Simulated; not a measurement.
## AlAs: P on a As site, symmetric start

Consider a 16-atom supercell of AlAs in the zinc blende structure (space group F-43m, No. 216; a = 5.728 Å) at its relaxed geometry.

The change: one As atom is replaced by P, atoms relaxed at fixed cell.

All numbers come from an electronic-structure code, PBE, PAW, cutoff 420 eV, no spin-orbit coupling. Settings: 4×4×4 k-points, 0.01 eV Fermi–Dirac smearing.

The energy gained by relaxation comes out as 0.06 eV and the largest displacement of a host atom from its site in the perfect cell comes out as 0.05 Å. The mean distance from the defect site to its nearest host atoms decreases by 0.05 Å to 2.43 Å.

Final structure:

```yaml
crystal:
  lattice:
    - [0.00000, 5.72844, 5.72844]
    - [5.72844, 0.00000, 5.72844]
    - [5.72844, 5.72844, 0.00000]
  atoms:
    - { symbol: P, position: [0.37500, 0.37500, 0.37500] }
    - { symbol: As, position: [0.37518, 0.37518, 0.87482] }
    - { symbol: As, position: [0.37518, 0.87482, 0.37518] }
    - { symbol: As, position: [0.37518, 0.87482, 0.87482] }
    - { symbol: As, position: [0.87482, 0.37518, 0.37518] }
    - { symbol: As, position: [0.87482, 0.37518, 0.87482] }
    - { symbol: As, position: [0.87482, 0.87482, 0.37518] }
    - { symbol: As, position: [0.87500, 0.87500, 0.87500] }
    - { symbol: Al, position: [0.00019, 0.00019, 0.00019] }
    - { symbol: Al, position: [0.00019, 0.00019, 0.49942] }
    - { symbol: Al, position: [0.00019, 0.49942, 0.00019] }
    - { symbol: Al, position: [0.00723, 0.49759, 0.49759] }
    - { symbol: Al, position: [0.49942, 0.00019, 0.00019] }
    - { symbol: Al, position: [0.49759, 0.00723, 0.49759] }
    - { symbol: Al, position: [0.49759, 0.49759, 0.00723] }
    - { symbol: Al, position: [0.49759, 0.49759, 0.49759] }
```

Cost of the whole job for the changed cell (relaxation, final SCF and bands): about 110 core-seconds (a rough figure).

The magnetic state is the one reached from the starting moments; the real material's order can differ, and small cells can't hold many antiferromagnetic ones. The cell is small, so the values are those of an ordered compound at a high defect concentration; dilute-limit values will differ. The defect started on the symmetric site and kept its symmetry, so it may sit on a saddle. Starting moments died away, wholly or in part, for P on a As site; another magnetic solution may exist. The defect cell is spin-polarised and ends with 0.0 μB.
